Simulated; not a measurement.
Take Ir in the fcc (Cu type) structure (space group Fm-3m, No. 225; a = 3.872 Å; relaxed with 0.1 eV smearing) as the base. Axes: x, y, z lie along the cube axes.

The values are results of PBE (PAW, spin-orbit coupling left out), not measurements.

Perturbation: biaxial strain −0.74 %, plane normal [001], relaxed out of plane (Cartesian); in-plane vectors clamped, the third vector and the atoms free.

### Question
Predict the new out-of-plane strain, energy relative to the base and in-plane stress.

### Answer
The out-of-plane strain is +0.59 %; the energy goes up by 3.2 meV/atom; the mean in-plane stress (compression positive) comes out as +4.8 GPa.

Stability against distortions was not tested. All final runs are without spin polarisation.
